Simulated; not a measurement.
Start of a relaxation of rock-salt TiC (0 0 1) on zinc-blende CuI (0 0 1) (film strained to the substrate, started from cuts of the bulks and a machine-learned relaxation; slabs Cu6I5 and C12Ti12, which can lie off the formulas), prepared with a machine-learned potential:

```xyz
35
Lattice="4.2992 0.0000 -0.0219 0.0000 4.2992 -0.0550 -1.5872 1.0200 29.7010" Properties=species:S:1:pos:R:3 pbc="T T T"
Cu     0.3878     3.7447     3.9152
Cu     2.6338     1.0656     0.9496
Cu     0.3283     4.0414     9.8889
Cu     2.4293     1.7662     6.9110
Cu     0.9726     4.0567    15.8698
Cu     2.5867     1.9226    12.9024
I      0.4768     1.5713     2.4055
I      0.2986     1.8647     8.4198
I      2.5429     3.8894     5.3651
I      0.4539     1.8948    14.4505
I      2.4961     4.0502    11.4089
C      1.0671     1.9217    19.9860
C     -1.0835     4.0718    19.9637
C     -1.1039     1.8965    17.8052
C      1.0472     4.0458    17.7497
C      1.1062     1.9671    24.3661
C     -1.0436     4.1176    24.3453
C     -1.0580     1.9402    22.1878
C      1.0911     4.0898    22.1494
C      1.1157     2.0342    28.7650
C     -1.0344     4.1860    28.7323
C     -1.0414     2.0028    26.5671
C      1.1096     4.1520    26.5381
Ti    -1.0813     1.9214    20.0221
Ti     1.0677     4.0716    19.9888
Ti     1.0514     1.9010    17.9068
Ti    -1.1059     4.0475    17.8765
Ti    -1.0415     1.9653    24.3643
Ti     1.1094     4.1140    24.3309
Ti     1.0938     1.9383    22.1868
Ti    -1.0560     4.0882    22.1680
Ti    -1.0396     2.0305    28.6471
Ti     1.1151     4.1866    28.6205
Ti     1.1099     2.0019    26.5265
Ti    -1.0394     4.1512    26.5131
```

Level of theory: PBE (plane waves to 420 eV, PAW). Spin–orbit coupling is left out; the runs are not spin-polarised. Its k-point mesh 7×7×1, Fermi–Dirac width 0.05 eV.

Held fixed: cell quantities a, b, gamma; free forces relaxed under 0.04 eV/Å.

Problem. What does it relax into, and how much energy is released?

Solution. The energy falls by 0.295 eV, and the end has space group P1.

```xyz
35
Lattice="4.2990 -0.0005 -0.0498 -0.0004 4.2984 -0.0989 -1.7774 0.7225 30.1791" Properties=species:S:1:pos:R:3 pbc="T T T"
Cu     0.5597     3.5134     3.9334
Cu     2.6860     1.2690     0.8358
Cu     0.6298     3.6634    10.0092
Cu     2.7399     1.4384     6.9969
Cu     0.7343     3.7967    16.1713
Cu     2.8186     1.5828    13.0725
I      0.5549     1.3266     2.4676
I      0.6103     1.4776     8.5403
I      2.7284     3.5515     5.4299
I      0.6903     1.6100    14.6134
I      2.7987     3.6957    11.5020
C      0.7963     1.7349    20.3450
C     -1.3533     3.8845    20.3229
C     -1.3788     1.6849    18.1836
C      0.7711     3.8333    18.0948
C      0.8468     1.8354    24.7145
C     -1.3030     3.9847    24.6878
C     -1.3280     1.7853    22.5515
C      0.8212     3.9342    22.4745
C      0.8977     1.9356    29.0907
C     -1.2524     4.0855    29.0572
C     -1.2775     1.8857    26.9177
C      0.8716     4.0345    26.8425
Ti    -1.3523     1.7357    20.4164
Ti     0.7968     3.8849    20.3464
Ti     0.7721     1.6868    18.2653
Ti    -1.3787     3.8369    18.2709
Ti    -1.3021     1.8345    24.7242
Ti     0.8473     3.9833    24.6440
Ti     0.8224     1.7846    22.5398
Ti    -1.3271     3.9342    22.5201
Ti    -1.2542     1.9336    28.9996
Ti     0.8956     4.0827    28.8933
Ti     0.8715     1.8840    26.8435
Ti    -1.2778     4.0334    26.8222
```
